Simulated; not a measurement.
**(GaAs)n/(InP)m (10-10) superlattices, wurtzite type**

Atoms and period relaxed at a fixed in-plane lattice; gaps on the mesh and listed points. Materials are held in the type named, stable or not.

All values below come from PBE (plane waves to 420 eV, PAW). Scalar-relativistic, without spin–orbit coupling; PBE gaps are too small against experiment.

| n/m | in-plane lattice | period (Å) | PBE gap (eV) |
|---|---|---|---|
| (1) 4/4 | GaAs | 28.97 | (withheld) |
| (2) 1/1 | InP | 7.07 | 0.09 |
| (3) 2/2 | InP | 14.16 | 0.06 |
| (4) 4/4 | InP | 28.34 | 0.04 |

Problem. What belongs in the gaps?

Solution. 
- (1) 4/4, PBE gap (eV): 0.37
